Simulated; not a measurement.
Consider MgSe in the rock salt structure (space group Fm-3m, No. 225; a = 5.4498 Å).

It is then changed as follows: cell and atoms relaxed at a pressure of 30 GPa.

Levels (PAW): PBEsol (420 eV, no spin-orbit coupling); r2SCAN (500 eV, without spin-orbit coupling); HSE06 (420 eV, no SOC).

One geometry, relaxed with PBEsol, under each level:

Notes on the quantities. hole mass: degenerate bands, along [100].

```tsv
level	band gap	lowest conduction level above the VBM at special points	electron mass	hole mass	pressure
PBEsol	2.18 eV	X 2.18 eV; K 3.13 eV; U 3.13 eV; L 4.01 eV	0.54 mₑ along k, 0.24 mₑ across (at X)	0.21, 0.56, 0.56 mₑ (at Γ)	30.00 GPa
r2SCAN	…	…	…	…	…
HSE06	3.17 eV	X 3.17 eV; K 4.13 eV; U 4.13 eV; Γ 5.98 eV	–	–	–
```

Q: Give the withheld r2SCAN results.

A: 
- r2SCAN, band gap: 2.94 eV
- r2SCAN, lowest conduction level above the VBM at special points: X 2.94 eV; K 3.86 eV; U 3.86 eV; L 4.85 eV
- r2SCAN, electron mass: 0.53 mₑ along k, 0.25 mₑ across (at X)
- r2SCAN, hole mass: 0.23, 0.57, 0.57 mₑ (at Γ)
- r2SCAN, pressure: 32.75 GPa

Single points use the geometry relaxed with PBEsol. Their cutoffs differ, which shifts pressures a little. HSE06 gaps are upper bounds (no full band path), and the HSE06 levels listed leave out L. Load acts through the strain it causes; cell and atoms are relaxed under it. Masses are band curvatures over ±0.01 Å⁻¹ around the edge. Along k means along the line from Γ to the band edge. No phonon test of stability was made. Competing high-pressure phases were not computed.
